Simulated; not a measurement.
**A self-consistent single point of CuAu (P4/mmm, 2 atoms in the cell) with the unnamed code**

Computed with PBE, PAW files (plane waves; the unnamed code).

The input file:

Unnamed-code input:
```yaml
crystal:
  lattice:
    - [2.85811200, 0.00000000, 0.00000000]
    - [0.00000000, 2.85811200, 0.00000000]
    - [0.00000000, 0.00000000, 3.59092200]
  atoms:
    - { symbol: Cu, position: [0.50000000, 0.50000000, 0.50000000] }
    - { symbol: Au, position: [0.00000000, 0.00000000, 0.00000000] }
basis:
  ecutwfc: 420.0
kpoints:
  mp_grid:
    grid: [8, 8, 6]
hamiltonian:
  xc: pbe
  pseudopotentials:
    paw: { folder: ./paw }
    kind: paw
scf:
  occupations:
    method: fermi_dirac
    width: 0.1
output:
  forces: true
  eigenvalues: true
  stress: true
```

Output, abridged:

```
Pseudopotentials: kind: paw
Pseudopotential: Cu, paw, valence charge 19
Pseudopotential: Au, paw, valence charge 19
Crystal: 2 atoms, lattice volume = 29.334 Å³
Basis set: ecut = 420 eV, 577 PW (Γ), exchange–correlation on 40×40×50 points (8 copies of the dense FFT grid, shifted against one another)
Bands: 23, of which v1, the nominal top of the filled ones, is band 19 counted from 1 (18 counted from 0)
Symmetry: 16 space group operations
Space group: P4/mmm (ITA 123), of the structure as read, at distance tolerance 3.1e-5 Å
k-points: 60 of 384
Initial density: superposition of atomic densities (chi_scale 0.1, normalization cell, long waves kept (reshape's long-wave potential 0.00 eV rms))
Initial wavefunctions: pseudopotential atomic-orbital guess
Eigensolver: davidson
Functional: x = pbe(κ = 0.804, μ = 0.2195149727645171), c = pbe(β = 0.06672455060314922)
SCF iter   1: F=—  HF=-19779.445812 eV  |F-HF|=—  |Δ(HF+E_count)|=         —  Δρ=1.89e-1  dr2=1.45e1  ethr=3.10e-3  ⟨swp⟩=4.2  Hψ=4992  notcnv=0
all-band conjugate gradients solve this SCF's bands
preconditioner: auto → Kerker (q_TF=auto, 2.849 Å⁻¹)
SCF iter   2: F=—  HF=-19776.821714 eV  |F-HF|=—  |Δ(HF+E_count)|=    2.62e0  Δρ=8.97e-2  dr2=1.40e0  ethr=3.10e-3  ⟨swp⟩=3.0  Hψ=3346  notcnv=0  defer=3
SCF iter   3: F=—  HF=-19776.491425 eV  |F-HF|=—  |Δ(HF+E_count)|=   3.30e-1  Δρ=2.76e-2  dr2=4.02e-1  ethr=3.10e-3  ⟨swp⟩=2.0  Hψ=2589  notcnv=0  defer=3
SCF iter   4: F=—  HF=-19776.487604 eV  |F-HF|=—  |Δ(HF+E_count)|=   3.82e-3  Δρ=2.37e-2  dr2=9.29e-2  ethr=1.06e-3  ⟨swp⟩=2.5  Hψ=2032  notcnv=0  defer=3
SCF iter   5: F=—  HF=-19776.492357 eV  |F-HF|=—  |Δ(HF+E_count)|=   4.75e-3  Δρ=5.19e-3  dr2=5.05e-3  ethr=2.45e-4  ⟨swp⟩=2.0  Hψ=2386  notcnv=0  defer=3
SCF iter   6: F=—  HF=-19776.495562 eV  |F-HF|=—  |Δ(HF+E_count)|=   3.21e-3  Δρ=2.33e-3  dr2=1.45e-3  ethr=1.33e-5  ⟨swp⟩=2.0  Hψ=1839  notcnv=0  defer=3
SCF iter   7: F=—  HF=-19776.496543 eV  |F-HF|=—  |Δ(HF+E_count)|=   9.81e-4  Δρ=5.55e-4  dr2=1.49e-4  ethr=3.80e-6  ⟨swp⟩=2.0  Hψ=2036  notcnv=0  defer=3
SCF iter   8: F=—  HF=-19776.496537 eV  |F-HF|=—  |Δ(HF+E_count)|=   6.22e-6  Δρ=1.87e-4  dr2=1.16e-5  ethr=3.91e-7  ⟨swp⟩=2.3  Hψ=2091  notcnv=0  defer=3
SCF iter   9: F=—  HF=-19776.496549 eV  |F-HF|=—  |Δ(HF+E_count)|=   1.22e-5  Δρ=3.89e-5  dr2=6.40e-7  ethr=3.04e-8  ⟨swp⟩=2.4  Hψ=1948  notcnv=0  defer=3
SCF iter  10: F=-19776.496549 eV  HF=-19776.496549 eV  |F-HF|=1.79e-9  |Δ(HF+E_count)|=   1.30e-7  Δρ=1.05e-5  dr2=2.68e-8  ethr=2.63e-10  ⟨swp⟩=5.2  Hψ=5912  notcnv=0
SCF 1 converged in 10 iterations: F = -19776.496549 eV  dr2 = 2.68e-8
SCF converged after 10 iterations
Free energy (F): -19776.496549 eV
Harris-Foulkes:  -19776.496549 eV  (|F-HF|=1.79e-9)
Internal energy: -19776.475516 eV  (E = F + TS)
E sigma→0 (E₀):  -19776.486033 eV
Entropy (-TS):   -0.021033 eV (-10.516 meV/atom)
Fermi energy:    18.544881 eV
--- Per-component energies (eV) ---
  E_band       = -571.224844
  E_kinetic    = 837.918356
  E_local      = -6371.445079  (includes V_loc(G=0)·N_el)
  E_nonlocal   = 991.888913
  E_hartree    = 2731.048473
  E_xc         = -284.023435
  E_vxc        = -350.237788  (∫ρ·V_xc dr)
  E_paw        = -11548.725474  (= ΣΔE_a)
  E_vpaw       = -1141.455175  (= ΣTr[D̂ρ^β])
  E_aug_tail   = 0.002538  (compensation charges beyond the density's cutoff)
  E_ewald      = -6133.139808
  E_smearing   = -0.021033  (= −TS)
  E_closure    = -0.000000  (closes the sum)
  Σ components = -19776.496549   (vs F -19776.496549, Δ=0.00e0)
--- Forces (eV/Å), atoms counted from 1 ---
  atom   1  Cu     0.00000000     0.00000000     0.00000000
  atom   2  Au    -0.00000000    -0.00000000     0.00000000
  max |Σ_I F_I| component: 1.22e-29 eV/Å
--- Stress (GPa, compression-positive) ---
        4.020977       0.000000       0.000000
        0.000000       4.020977       0.000000
        0.000000       0.000000       3.042754
  P = ⅓ Tr σ = 3.6949 GPa (36.949 kbar)
  The stress holds the Pulay correction. Without it, at fixed plane waves, as pw.x and ABINIT print it: P = 3.5877 GPa
--- Band table (eV; the first three rows and the last of 60) ---
  k-point 0: bands = ["-93.6788", "-87.2623", "-51.0686", "-51.0579", "-51.0579", "-38.6086", "-38.5548", "-38.5548", "8.8772", "12.1449", "12.2594", "14.5205", "14.5205", "15.4683", "15.8828", "16.5298", "16.9218", "17.1362", "17.1362", "21.2981", [...]
  k-point 1: bands = ["-93.6788", "-87.2623", "-51.0687", "-51.0578", "-51.0578", "-38.6105", "-38.5548", "-38.5548", "9.2347", "12.2178", "12.3845", "14.5768", "14.5768", "15.5302", "15.7788", "16.4473", "16.8512", "16.9173", "16.9173", "19.4368", [...]
  k-point 2: bands = ["-93.6788", "-87.2623", "-51.0689", "-51.0578", "-51.0578", "-38.6143", "-38.5547", "-38.5547", "10.1677", "12.3773", "12.6664", "14.7208", "14.7208", "15.5571", "15.6792", "16.1171", "16.4750", "16.4750", "16.6846", "16.9056", [...]
  k-point 59: bands = ["-93.6771", "-87.2530", "-51.0711", "-51.0711", "-51.0666", "-38.6722", "-38.6722", "-38.5932", "12.1768", "12.8929", "12.8929", "15.1365", "15.4096", "15.4096", "15.5273", "16.4929", "16.8153", "16.9136", "23.6816", [...]
```

The run converged in 10 iterations.

The starting cell comes from a database of computed structures (which also holds hypothetical and non-ambient phases and stackings), without a prior relaxation at this level. Its lattice was rescaled by a random factor within 2.5 % of one. Spin-orbit coupling is off. Spin polarisation is off. With a pressure of about 4 GPa the cell is away from its equilibrium volume at this level. The unnamed code's pressure includes its estimate of the finite-basis (Pulay) stress.
